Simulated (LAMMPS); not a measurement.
Consider a symmetric tilt boundary about [001] in Mo (bcc), boundary plane (310) of one grain on (3-10) of the other (0 K).

All values are model results, not measurements: machine-learned potential (static), pair style snap, file Mo_Zuo_JPCA2020.quadratic.snap (LAMMPS).

The boundary energy (lowest found) is 2.07 J/m² and the excess volume comes out as 0.34 Å. The Σ is 5 and the rotation about the axis is 36.87 °. The disorientation (full cubic symmetry) is 36.87 °, the largest excess energy of an atom is 0.64 eV and the lattice constant at 0 K is 3.170 Å. The cost is about 10 core-minutes (a rough figure).

Potential: file Mo_Zuo_JPCA2020.quadratic.snap of the LAMMPS distribution; its header cites Y. Zuo, C. Chen, X, Li, Z. Deng, Y. Chen, J. Behler, G. Csányi, A. V. Shapeev, A. P. Thompson, M. A. Wood, S. P. Ong, "Performance and Cost Assessment of Machine Learning Interatomic Potentials" J. Phys. Chem. A 124, 4, 731-745 (2020).
